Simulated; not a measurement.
Start from Mo in the bcc (W type) structure (space group Im-3m, No. 229; relaxed with 0.1 eV smearing).

```xyz
1
Lattice="-1.5806 1.5806 1.5806 1.5806 -1.5806 1.5806 1.5806 1.5806 -1.5806" Properties=species:S:1:pos:R:3 pbc="T T T"
Mo     0.0000     0.0000     0.0000
```

Cartesian axes are those of the cell as printed.

The values are results of PBE (plane waves to 420 eV, PAW, scalar-relativistic without spin-orbit coupling), not measurements.

For the base:

| Property | Result |
|---|---|
| Shortest interatomic distance | 273.8 pm |
| Band gap | zero |

Now apply this change: a pure shear with ε_xy = ε_yx = 0.0171, atoms relaxed at fixed cell.

Task: Estimate the effect on the stress, energy relative to the base, shortest interatomic distance and band gap.

Result: The stress (xx, yy, zz, yz, xz, xy; compression positive) amounts to (0.2, 0.2, 0.3, 0.0, 0.0, -3.4) GPa; the energy increases by 5.7 meV/atom; the shortest interatomic distance falls by 3.1 pm (273.8 pm → 270.7 pm); the band gap stays zero.

The cells carry an imposed strain or load. Stability against distortions was not tested. The final runs are not spin-polarised.

The program is a code for electronic structure.
